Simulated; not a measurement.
The slab is beta-cristobalite SiO2(111) with single silanols, 2x2 cell, lowest Si atoms H-capped and held; cell 10.3 x 10.3 Å at 60°; in-plane lattice constant set by hand; about 7 Å thick over the host's atoms, 24 atoms held. These are PBE-D3(BJ) (plane waves to 420 eV, PAW) values and carry that method's errors. k mesh 1 x 1 x 1. The slab states were run without spin polarisation. No spin-orbit coupling. Results hold for this slab, coverage and mesh. All energies are electronic energies at 0 K, without vibrations. Each state was relaxed from one prepared geometry.

One HBr a cell is brought to the product of an earlier step (HBr opens an Si-O bond of the cation that holds one Br). Relaxed result near the molecule:

```
atom     x (Å)  y (Å)   z (Å)
------  ------  -----  ------
Si(4)   12.604  4.497   7.632
Si(5)    4.882  5.636   6.631
Si(12)   8.266  3.545   8.220
O(16)    5.576  7.001   7.178
O(27)    3.296  5.598   7.019
O(28)   11.154  5.199   7.505
O(29)    5.582  4.255   7.145
O(36)    7.622  2.233   7.549
H(49)    9.825  0.226   9.752
O(52)   13.048  4.379   9.230
H(53)   12.622  3.661   9.725
H(55)   10.656  8.107   9.760
Br(a0)  10.028  2.807   9.432
Br(c0)   7.019  4.380   9.868
H(c1)    5.472  4.061   8.092
Br(d0)  12.284  6.921  11.091
H(d1)   12.682  5.823  10.201
```

Q: What is the adsorption energy against the free HBr and the slab before, and how much of it is dispersion?

A: -0.47 eV (negative: bound); the D3 term gives -0.19 eV of it. Its closest contacts to the rest of the cell: H(d1)...O(52) 1.78 Å, H(d1)...H(53) 2.21 Å, Br(d0)...H(55) 2.41 Å.

The cristobalite slab is an idealised model of a hydroxylated silica surface, not a relaxed bulk phase.
